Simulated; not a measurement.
Start from Al₂CdS₄ (space group I-4, No. 82; a = 5.5213 Å, c = 10.1538 Å). Axes: x, y, z lie along a, b, c of the conventional cell.

The values are results of PBEsol (plane waves to 420 eV, PAW, no spin-orbit coupling), not measurements.

It is then changed as follows: uniaxial strain ε_zz = −3.00 %, all other strain components held at zero; the atoms relax in the strained cell.

Q: Predict the stress tensor and what it implies for the stiffness.

A: Stress of the strained cell less that of the base (GPa, compression positive):
```
   1.13    0.00    0.00
   0.00    1.13    0.00
   0.00    0.00    1.72
```

Then −Δσ_ii/ε with ε = -0.0300 gives secant stiffness values (nonlinear terms included at this strain): C33 ≈ 57 GPa, C13 ≈ 38 GPa and C23 ≈ 38 GPa.

No phonon test of stability was made.

The program is a code for electronic structure.
